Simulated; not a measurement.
Consider the strain energy of BeS, cell A over cell B. The value is E(A) − E(B), in meV per atom.

A: BeS (wurtzite, P6₃mc), 4 atoms in the cell, strained: lattice held at the given values; this is a structure built by hand that this text hasn't matched to a measured one, k-point mesh 10×10×6 on the run's own vectors.
```
BeS
1.0
    3.52674     0.00000     0.00000
   -1.76337     3.05424     0.00000
    0.00000     0.00000     5.44275
Be S
2 2
Direct
  0.66667   0.33333   0.00340
  0.33333   0.66667   0.50340
  0.66667   0.33333   0.62180
  0.33333   0.66667   0.12180
```

B: BeS (wurtzite, P6₃mc), 4 atoms in the cell, strained: lattice held at the given values; this is a structure built by hand that this text hasn't matched to a measured one, k-point mesh 10×10×5 on the run's own vectors.
```
BeS
1.0
    3.39109     0.00000     0.00000
   -1.69555     2.93677     0.00000
    0.00000     0.00000     5.55383
Be S
2 2
Cartesian
  1.69555   0.97892  -0.00021
  0.00000   1.95785   2.77670
  1.69555   0.97892   3.47247
  0.00000   1.95785   0.69555
```

Plane-wave PAW calculations with the program, its default PAW set, cutoff 420 eV, 500 eV for r2SCAN. The structures are at rest with PBE, within the held lattices; other levels are single points on them. HSE06 runs on coarser k-point meshes, mended by the PBE difference between the two meshes. Neutral cells; Fermi-Dirac smearing of at most 0.05 eV in the solids, energies taken to zero width. The lattices are those relaxed with PBE or held as stated, so at other levels the solids can be strained, which adds to the spread. A dispersion term (D3(BJ), or D4 for r2SCAN) was computed beside these levels and is taken off wherever the name lacks it. Nuclei at rest; no vibrational terms.

**Question.** Give the value at the level r2SCAN.

**Answer.** 15 meV/atom for A less B, so BeS (wurtzite, P6₃mc) (B) lies lower.

**Question.** List the value at the remaining levels and say how far they part.

**Answer.** 
```json
[
 {"Functional": "PBE", "value (meV/atom)": "12", "less r2SCAN": "-3"},
 {"Functional": "HSE06", "value (meV/atom)": "19", "less r2SCAN": "4"}
]
```

The levels span 7 meV/atom, from PBE (12) to HSE06 (19).
